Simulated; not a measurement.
Input:

```
BP
1.0
    0.00000     2.13065     2.13065
    2.13065     0.00000     2.13065
    2.13065     2.13065     0.00000
P B
1 1
Direct
  0.75000   0.75000   0.75000
  0.00000   0.00000   0.00000
```

Zincblende BP, compressed to 45 GPa. No spin polarisation.

The values are results of r2SCAN (PAW; 500 eV plane waves; no spin-orbit coupling), not measurements. Γ-centred 12×12×12 mesh, Fermi–Dirac width 0.05 eV.

Problem. Estimate the band gap.

Solution. 1.10 eV.

Problem. Predict the gap character.

Solution. Indirect: the valence-band maximum is at Γ, the conduction-band minimum on the Γ–X line close to X (0.95 of the way).

No symmetry-breaking start was tried, so stability is untested. The cell may lie outside the range where this phase exists.
